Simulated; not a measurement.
Base system: PbS in the zinc blende structure (space group F-43m, No. 216; a = 6.543 Å; a hypothetical phase, not in the database extracts checked). Axes: x, y, z lie along the cube axes.

The change: biaxial strain −0.67 %, plane normal [001], relaxed out of plane (Cartesian); in-plane vectors clamped, the third vector and the atoms free.

Levels (PAW): PBEsol (420 eV, no spin-orbit coupling); r2SCAN (500 eV, no SOC).

The geometry is relaxed with PBEsol.

| Quantity | Result |
|---|---|
| PBEsol band gap | 0.60 eV |
| PBEsol electron mass | 1.7 mₑ along k, 0.36 mₑ across (at X) |
| PBEsol gap character | indirect, G → X |

With r2SCAN at the same geometry, the band gap increases by 0.24 eV (0.60 eV → 0.84 eV); the electron mass goes from 1.7 mₑ along k, 0.36 mₑ across (at X) to 1.6 mₑ along k, 0.35 mₑ across (at X); the gap character stays indirect, G → X.

Single points use the geometry relaxed with PBEsol. With Pb present, leaving out spin-orbit coupling can change the band edges. Masses are band curvatures over ±0.01 Å⁻¹ around the edge. Along k means along the line from Γ to the band edge. No phonon test of stability was made. k-point labels follow each cell's own Brillouin zone; G is a point of the strained cell's body-centred tetragonal zone, not the zone centre Γ.
